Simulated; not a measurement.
Start from CaSe in the rock salt structure (space group Fm-3m, No. 225; a = 5.958 Å).

Structures relaxed with PBE (plane waves to 420 eV, PAW, no SOC).

Base:

Simulated powder pattern, Mo Kα, λ = 0.71073 Å (kinematic, ideal powder, no thermal factors, no anomalous dispersion; the 10 strongest lines at most, above 2 %, up to 2θ = 40°):

```
2θ (°)  I/Imax (%)    hkl
------  ----------  -----
11.86           17  (111)
13.70          100  (200)
19.42           78  (220)
22.82           10  (311)
23.85           28  (222)
27.61           14  (400)
30.14          5.0  (331)
30.94           38  (420)
33.98           28  (422)
39.44          8.2  (440)
```

Perturbation: the cell is scaled by 0.9850 in all directions; the atoms relax in the strained cell.

Question: Where do the lines fall after the change?

Answer: 
Simulated powder pattern, Mo Kα, λ = 0.71073 Å (kinematic, ideal powder, no thermal factors, no anomalous dispersion; the 10 strongest lines at most, above 2 %, up to 2θ = 40°):

```csv
2θ (°),I/Imax (%),hkl
12.04,17,(111)
13.91,100,(200)
19.72,77,(220)
23.17,10,(311)
24.22,28,(222)
28.03,13,(400)
30.61,5.0,(331)
31.42,37,(420)
34.51,27,(422)
36.68,3.9,(333)
```

The indices refer to the base's conventional cell; one index is shown for lines that coincide.

No phonon test of stability was made.

The program is a first-principles code.
